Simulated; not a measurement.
Take GaP in the zinc blende structure (space group F-43m, No. 216; a = 5.439 Å) as the base. Axes: x, y, z lie along the cube axes.

Method: PBEsol (PAW; 420 eV plane waves; no SOC).

Strains are applied to the cell and any free atomic positions relax; under biaxial strain the out-of-plane vector relaxes too.

One change was made to it. Results:

| quantity | base | after |
|---|---|---|
| band gap | 1.45 eV | 1.23 eV |
| smallest direct gap | 1.80 eV | 1.90 eV |

Problem. What was done to the base?
(A) biaxial strain +0.50 %, plane normal [001], relaxed out of plane
(B) biaxial strain −3.00 %, plane normal [001], relaxed out of plane
(C) biaxial strain −2.00 %, plane normal [001], relaxed out of plane
(D) biaxial strain +2.50 %, plane normal [001], relaxed out of plane

Solution. C, biaxial strain −2.00 %, plane normal [001], relaxed out of plane. For comparison, the band gap in the other runs: biaxial strain +0.50 %, plane normal [001], relaxed out of plane gives 1.38 eV; biaxial strain +2.50 %, plane normal [001], relaxed out of plane gives 1.07 eV; biaxial strain −3.00 %, plane normal [001], relaxed out of plane gives 1.12 eV.

Gaps are Kohn–Sham eigenvalue differences; semilocal functionals usually give less than the measured gap. No phonon test of stability was made.
